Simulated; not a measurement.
SrHfN₂ (R-3m, No. 166, 4 atoms in the cell; start mp-9383) was calculated with HSE06 form with 10 % exact exchange (plane waves, PAW).

Run with plane-wave cutoff 460 eV, 8×8×8 k mesh, Fermi–Dirac smearing 0.01 eV, scalar-relativistic PAW data made under PBE.

Cell (relaxed with PBEsol):

```cif
data_Hf3N6Sr3
_chemical_formula_sum 'Sr3 Hf3 N6'
_space_group_name_H-M_alt 'R-3m :H'
_space_group_IT_number 166
_space_group_name_Hall '-R 3 2"'
_cell_length_a 3.31964
_cell_length_b 3.31964
_cell_length_c 17.58263
_cell_angle_alpha 90.000
_cell_angle_beta 90.000
_cell_angle_gamma 120.000
loop_
_atom_site_label
_atom_site_type_symbol
_atom_site_symmetry_multiplicity
_atom_site_Wyckoff_symbol
_atom_site_fract_x
_atom_site_fract_y
_atom_site_fract_z
_atom_site_occupancy
Sr1 Sr 3 a 0.00000 0.00000 0.00000 1
Hf1 Hf 3 b 0.00000 0.00000 0.50000 1
N1 N 6 c 0.00000 0.00000 0.23313 1
```
(The calculation used a cell of 4 atoms; values per cell refer to that cell.)

What does this level give for the band gap, smallest direct gap on the k points sampled and Γ–Γ gap?


- band gap: 0.59 eV (on the SCF k mesh)
- smallest direct gap on the k points sampled: 1.19 eV
- Γ–Γ gap: 2.87 eV

Note: cell and atoms aren't relaxed at this level (largest force component 0.08 eV/Å, pressure 4.7 GPa).

Spin–orbit coupling is not included.

Static lattice: no zero-point or thermal effects.

Computing time: roughly 7 core-minutes.

A start named mp-… is a Materials Project structure, which need not be a measured phase.
